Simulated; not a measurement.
Consider this model of amorphous Al28O43Li2.

```
CELL_PARAMETERS angstrom
      8.96667    -0.15886    -0.00439
     -0.15886     9.28921    -0.13141
     -0.00439    -0.13141     9.28606
ATOMIC_POSITIONS crystal
  Al 0.66814 0.17244 0.43279
  Al 0.85935 0.46912 0.54259
  Al 0.37380 0.66537 0.46127
  Al 0.65297 0.95139 0.23344
  Al 0.62612 0.69494 0.71427
  Al 0.07457 0.68835 0.04660
  Al 0.03518 0.18441 0.49799
  Al 0.80777 0.47038 0.96594
  Al 0.23075 0.46639 0.59359
  Al 0.59390 0.94226 0.94240
  Al 0.80333 0.63989 0.23827
  Al 0.65459 0.24591 0.73793
  Al 0.82689 0.99154 0.70357
  Al 0.95443 0.96939 0.25571
  Al 0.08989 0.29887 0.77726
  Al 0.97500 0.38109 0.22928
  Al 0.83122 0.17907 0.01211
  Al 0.27957 0.86320 0.19478
  Al 0.15863 0.88285 0.53361
  Al 0.16666 0.15716 0.07197
  Al 0.29010 0.48873 0.21736
  Al 0.57206 0.45953 0.42789
  Al 0.97921 0.67869 0.74704
  Al 0.49873 0.63503 0.09312
  Al 0.33172 0.09124 0.77830
  Al 0.32014 0.75422 0.80152
  Al 0.43796 0.42536 0.86238
  Al 0.48614 0.95017 0.53307
  O  0.14406 0.75583 0.87540
  O  0.80588 0.33817 0.12641
  O  0.27592 0.66405 0.11812
  O  0.41479 0.93319 0.85140
  O  0.25009 0.71734 0.62058
  O  0.52459 0.01693 0.36235
  O  0.24996 0.44400 0.79635
  O  0.66951 0.06215 0.08071
  O  0.70960 0.85181 0.80839
  O  0.51955 0.83315 0.11060
  O  0.53439 0.77263 0.56185
  O  0.03154 0.51098 0.64062
  O  0.54604 0.29168 0.33733
  O  0.98271 0.57009 0.19233
  O  0.80119 0.82768 0.25427
  O  0.22807 0.51994 0.40112
  O  0.95419 0.33364 0.41091
  O  0.94145 0.32757 0.90217
  O  0.30950 0.00493 0.60657
  O  0.65033 0.40605 0.85898
  O  0.69003 0.58718 0.08923
  O  0.42365 0.44129 0.06095
  O  0.75535 0.54260 0.39331
  O  0.29577 0.82646 0.38379
  O  0.18511 0.27385 0.59283
  O  0.45937 0.23626 0.78058
  O  0.74424 0.11450 0.84574
  O  0.47798 0.64381 0.85036
  O  0.70522 0.33051 0.56690
  O  0.94520 0.14660 0.66012
  O  0.92409 0.62306 0.92632
  O  0.18324 0.15820 0.88068
  O  0.07881 0.84557 0.16420
  O  0.16140 0.33184 0.17062
  O  0.97997 0.09761 0.10557
  O  0.78852 0.60874 0.66913
  O  0.47731 0.58541 0.29818
  O  0.97928 0.85442 0.64666
  O  0.44739 0.50664 0.57097
  O  0.64541 0.06348 0.60235
  O  0.80227 0.07953 0.33458
  O  0.07620 0.01574 0.41057
  O  0.29836 0.04966 0.14911
  Li 0.59237 0.34134 0.14505
  Li 0.39260 0.15188 0.29664
```

Methods: PBE, scalar-relativistic without spin-orbit coupling; r2SCAN, scalar-relativistic without spin-orbit coupling; HSE06, scalar-relativistic without spin-orbit coupling. Neutral PBE cell, which sets geometry, pressure and energy: sampling: a 2×2×2 Γ-centred mesh; Fermi-Dirac width 0.02 eV; no spin polarisation. Exact exchange is cut at the faces of this 9 Å cell, which leaves hybrid gaps a finite-size error.

The cell was made by melting and quenching with the CHGNet potential and then relaxed with DFT. O atoms were pushed apart during the dynamics, to hinder bonds among them. The hot cell started wider than the set density and was brought back towards it in steps. It is the lowest in DFT energy of 2 quenches. It is a model cell: composition and starting density were chosen by hand, and all elements were melted together. No dispersion term was used. The simulated quench is rapid and tends to freeze in more defects than a deposited or slowly cooled glass has. Values belong to this one cell and scatter from quench to quench. Volume and shape were free in the relaxation.

Problem. Give the pressure, the energy against reference phases and the spacing of the highest filled and lowest empty levels.

Solution. 
```yaml
Pressure on a 2×2×2 Γ-centred mesh: 0.05 GPa
Largest force and stress component on that mesh (the relaxation ran on the zone centre alone): 0.04 eV/Å and 0.1 GPa
Energy relative to corundum + Li2O (Fm-3m) (lowest mix at this level among the phases computed, not always the ambient ones): 0.130 eV/atom
Level gap on a 2×2×2 Γ-centred mesh (PBE): 3.62 eV
Level gap at the zone centre (PBE): 3.62 eV
Level gap at the zone centre (r2SCAN): 4.26 eV
Level gap at the zone centre (HSE06): 5.32 eV
Distance between the nearest levels spread over more than a fifth of the atoms or a third of the atoms of their main element (six at least) (PBE, zone centre): 3.85 eV
```

Problem. At PBE and the zone centre, how localised are the states just below and above the Fermi level (participation number: the atoms over which a state spreads)?

Solution. The highest filled state is spread over 7.6 atoms' worth, largest on O44, with weights by element (charge in smoothed Voronoi cells) O 0.96, Al 0.04, Li 0.00. The lowest empty state is spread over 62.0 atoms' worth, largest on Al13, with weights by element (charge in smoothed Voronoi cells) O 0.58, Al 0.39, Li 0.03.

At PBE the levels at the filled edge of the gap are localised (band-tail or defect states).

Cut-offs for bonds: Al-Al 2.66 Å, Al-O 2.50 Å, Al-Li 2.76 Å, O-O 1.58 Å, O-Li 2.33 Å, Li-Li 2.86 Å. Two cations that share two anions don't count as bonded, nor two that share one unless they lie closer than Al-Al 2.59 Å, Al-Li 2.69 Å, Li-Li 2.78 Å.

Added carriers, by PBE, scalar-relativistic without spin-orbit coupling run with an electronic-structure code on the zone centre alone. Charged cells keep the cell fixed and stand in a uniform background, with no image correction, at a width of 0.01 eV; where the count is odd the moment is locked at 1 μB, unless the neutral cell bore moments. Each starts from the undistorted neutral geometry alone. PBE's self-interaction favours spread-out carriers, so it can miss traps that a hybrid finds.

Problem. What happens at PBE when the cell takes an extra electron and the atoms relax?

Solution. Relaxation lowers the charged cell by 0.02 eV. The largest moves are Li72 0.06 Å, Li73 0.04 Å, O33 0.02 Å, Al19 0.02 Å. The level that holds the added charge spreads over 59.1 atoms' worth, most on Al19 (weight 0.04): a carrier spread over the cell. No bond crosses its cut-off with a change of over 0.15 Å (metal-metal contacts aside). Made neutral again at that geometry, the cell lies +0.02 eV from the neutral start.

Problem. What happens at PBE when the cell takes a hole and the atoms relax?

Solution. Relaxation lowers the charged cell by 0.13 eV. The largest moves are Li72 0.14 Å, O67 0.09 Å, Al15 0.07 Å, Li73 0.07 Å. The level that was emptied spreads over 10.6 atoms' worth, most on O44 (weight 0.23): a partly localised carrier. No bond crosses its cut-off with a change of over 0.15 Å (metal-metal contacts aside). Made neutral again at that geometry, the cell lies +0.20 eV from the neutral start.
